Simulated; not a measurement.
# (Hf,Zr,Ce)OO: Ce$_{3}$Hf$_{2}$Zr$_{3}$O$_{16}$

A 24-atom cell of (Hf,Zr,Ce)OO started in the polar orthorhombic (Pca2_1) structure, site fractions Hf 0.250, Zr 0.375, Ce 0.375, short-range order -0.19 among the nearest mixed sites of the first mixed sublattice (0 is random, a negative value favours unlike neighbours), space group P1 at the end.

Levels used, each named beside its values: PBE (plane waves to 420 eV, PAW); PBE with spin-orbit coupling (plane waves to 420 eV, PAW); HSE06 (plane waves to 420 eV, PAW). Geometries and values that name no level are of the first. Values not marked SOC have no spin–orbit coupling; the runs are not spin-polarised; PBE gaps are too small against experiment; cerium has no Hubbard term. Its k-point mesh 4×4×4, Fermi–Dirac width 0.01 eV. HSE06 ran on meshes of its own (3×3×3); its edges and gaps are taken over the mesh and over extra points off it, mostly where PBE has its edges.

The volume per atom is 12.25 Å³. The O–Zr bonds (within 1.22 times the sum of covalent radii) is 2.278 Å on average, from 1.991 to 2.830 (24) and the Ce–O bonds (within 1.22 times the sum of covalent radii) is 2.353 Å on average, from 2.252 to 2.493 (24). The Hf–O bonds (within 1.22 times the sum of covalent radii) comes out as 2.236 Å on average, from 2.153 to 2.387 (16) and the check of the structure type comes out as not passed: over a tenth of the atoms count other neighbours than the ideal type within 1.2 times their shortest bond (scaled by covalent radii), so no mixing enthalpy is given. The PBE gap over the mesh and listed points off it is 1.75 eV and the HSE06 gap (3×3×3 mesh) comes out as 3.34 eV. The PBE+SOC gap over the mesh and listed points off it is 1.62 eV.

```yaml
crystal:
  lattice:
    - [-0.02127, 5.26494, 5.26173]
    - [0.00099, -5.28609, 5.28278]
    - [5.29428, -5.28744, -0.00020]
  atoms:
    - { symbol: Zr, position: [0.24367, 0.97143, 0.01114] }
    - { symbol: Zr, position: [0.71770, 0.48091, 0.99345] }
    - { symbol: Ce, position: [0.22461, 0.47732, 0.99936] }
    - { symbol: Hf, position: [0.73027, 0.97765, 0.99991] }
    - { symbol: Hf, position: [0.73099, 0.97807, 0.50367] }
    - { symbol: Ce, position: [0.22453, 0.47729, 0.49777] }
    - { symbol: Zr, position: [0.73160, 0.47176, 0.50486] }
    - { symbol: Ce, position: [0.22427, 0.97959, 0.49730] }
    - { symbol: O, position: [0.37658, 0.10220, 0.27780] }
    - { symbol: O, position: [0.85418, 0.62270, 0.27546] }
    - { symbol: O, position: [0.33687, 0.60844, 0.73876] }
    - { symbol: O, position: [0.77738, 0.12841, 0.69859] }
    - { symbol: O, position: [0.62917, 0.35511, 0.23883] }
    - { symbol: O, position: [0.09395, 0.87580, 0.20158] }
    - { symbol: O, position: [0.09943, 0.31202, 0.76983] }
    - { symbol: O, position: [0.63387, 0.81442, 0.78645] }
    - { symbol: O, position: [0.85119, 0.62525, 0.70337] }
    - { symbol: O, position: [0.37437, 0.10480, 0.74323] }
    - { symbol: O, position: [0.85668, 0.05361, 0.27772] }
    - { symbol: O, position: [0.37669, 0.57572, 0.27634] }
    - { symbol: O, position: [0.09596, 0.87377, 0.76875] }
    - { symbol: O, position: [0.63170, 0.35232, 0.78823] }
    - { symbol: O, position: [0.57178, 0.86747, 0.22430] }
    - { symbol: O, position: [0.06456, 0.36595, 0.22329] }
```
